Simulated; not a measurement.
Cost against accuracy: kpoints.mp_grid.grid for Cl2 (P1, 4 atoms in the cell)

```
CELL_PARAMETERS angstrom
      3.26421    -2.05747     0.00000
      3.26421     2.05747     0.00000
      0.00000     0.00000     8.40240
ATOMIC_POSITIONS crystal
  Cl 0.91115 0.08937 0.61453
  Cl 0.10382 0.90673 0.39360
  Cl 0.58545 0.40663 0.09727
  Cl 0.39958 0.59727 0.89460
```

Method of the run: PBE0, PAW files made with PBE (plane waves).

Base settings: basis.ecutwfc = 30.9 Ry; kpoints.mp_grid.grid = 4 4 2; hamiltonian.xc = pbe0; hamiltonian.pseudopotentials = {kind: paw} (the program's default PAW files); scf.occupations.method = gaussian; scf.occupations.width = 0.0007 Ry.

Misses are taken against the tightest run, 5 5 3, which need not be fully converged itself. The energy is the free energy per atom.

Core times come from one kind of shared machine and are given to one figure; runs under 30 s give none.

The starting cell comes from a database of computed structures (which also holds hypothetical and non-ambient phases and stackings), without a prior relaxation at this level. Its atoms were displaced at random from the sites of space group no. 64. In the base run, with a pressure of about 3 GPa the cell is away from its equilibrium volume at this level. In the base run, forces exceed 1 eV/Å.

| kpoints.mp_grid.grid | energy less reference (meV/atom) | largest difference in the force on any atom (eV/Å) | core time / reference (rough) |
|---|---|---|---|
| 3 3 1 | -19.48 | 0.146 | – |
| 3 3 2 | 0.38 | 0.013 | 0.2 |
| 4 4 2 | 0.07 | 0.003 | 0.4 |
| 5 5 2 | 0.11 | 0.003 | 0.7 |
| 5 5 3 | 0.00 | 0.000 | 1 |

Coarsest setting among those run that, with all tighter ones, holds the energy within 10 meV/atom of the reference: 3 3 2, off by 0.38 meV/atom; it needs about 0.2 of the reference's time.

Keys are those of the program.
